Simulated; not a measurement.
## H on the unreconstructed (100) surface of rock-salt NbC (top plane C + Nb), one in a 2x2 cell, started at the site 'hollow C-C-Nb-Nb'

All values below come from PBE (plane waves to 420 eV, PAW).

Slab: 33 atoms, 6.8 Å thick at the start under the adsorbate (thin: gaps and levels are the slab's own); k 5x5x1, smearing 0.1 eV, dipole-corrected; 16 atoms held, the rest relaxed; held to the start's symmetry, so lower structures may exist; no spin, no spin-orbit, no U, no dispersion correction.

The adsorption energy against ½ H2(g) is 19.6 kcal/mol. The work function of the top face is 4.09 eV. The change of the work function is 0.50 eV and the shift of the top vacuum level against the same slab when clean is 0.45 eV. The energy released by relaxation is 0.30 eV and the height of the binding atom over the top host atoms is 1.428 Å. The nearest host atoms of the binding atom is Nb at 2.11 Å, Nb at 2.11 Å, C at 2.20 Å and the host atoms bonded to the adsorbate at the end is 2 Nb. The largest move of a host atom is 0.12 Å and the cost is roughly 13 core-minutes.

A negative energy means that adsorption releases energy.
